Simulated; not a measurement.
Results of PBEsol (plane waves, PAW) for A15 Cr3Si.

Numerical settings: plane-wave cutoff 520 eV, 12×12×12 k mesh, Fermi–Dirac smearing 0.05 eV, no spin polarisation, scalar-relativistic PAW data made under PBE.

Equation-of-state points:

```csv
V (Å³/atom),E − E_lowest (meV/atom),P (GPa)
10.461,37.01,18.76
10.684,15.84,11.83
10.906,3.81,5.60
11.129,0.00,-0.02
11.352,3.60,-5.08
11.574,13.87,-9.63
11.797,30.15,-13.73
```

**Question.** Estimate the bulk modulus and its pressure derivative from these points.

**Answer.** V0 = 11.128 Å³/atom, B0 = 266 GPa, B′ = 4.2 (fit to the energies at full precision).

Static lattice: no zero-point or thermal effects.

The program is a quantum-chemistry and plane-wave code.
